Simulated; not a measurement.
**PBE-D3(BJ) against r2SCAN+rVV10: MoS2, pressure 4.2 GPa**

Base system: MoS2 in the 2H-MoS2 type structure (space group P6_3/mmc, No. 194; a = 3.149 Å, c = 12.092 Å; layered, stacked along the Cartesian z axis).

(Cell as relaxed with PBE-D3(BJ).)

Levels (PAW, earlier PAW set): PBE-D3(BJ) (420 eV, spin-orbit coupling left out); r2SCAN+rVV10 (500 eV, spin-orbit coupling left out).

Each level relaxes its own structure.

```csv
base,PBE-D3(BJ),r2SCAN+rVV10
volume per atom,17.31 Å³,18.08 Å³
lattice parameter a,3.149 Å,3.173 Å
band gap,0.78 eV,1.01 eV
```

Now apply this change: cell and atoms relaxed at a pressure of 4.2 GPa.

```tsv
quantity	PBE-D3(BJ)	r2SCAN+rVV10
hole mass (principal values)	0.46, 0.46, 1.3 mₑ (at Γ)	0.51, 0.51, 1.0 mₑ (at Γ)
volume per atom	16.25 Å³	16.85 Å³
valence-band top at Γ (three highest levels, from the VBM)	0.00, -0.89, -1.59 eV	0.00, -1.13, -1.46 eV
smallest direct gap	1.78 eV	1.82 eV
```

PBE-D3(BJ)'s volume per atom lies 0.606 Å³ below r2SCAN+rVV10's (3.6 %); PBE-D3(BJ)'s smallest direct gap lies 0.04 eV below r2SCAN+rVV10's. Neither level is exact; r2SCAN+rVV10 is the comparison here, not a measurement.

Load acts through the strain it causes; cell and atoms are relaxed under it. Masses are band curvatures over ±0.01 Å⁻¹ around the edge. No phonon test of stability was made.
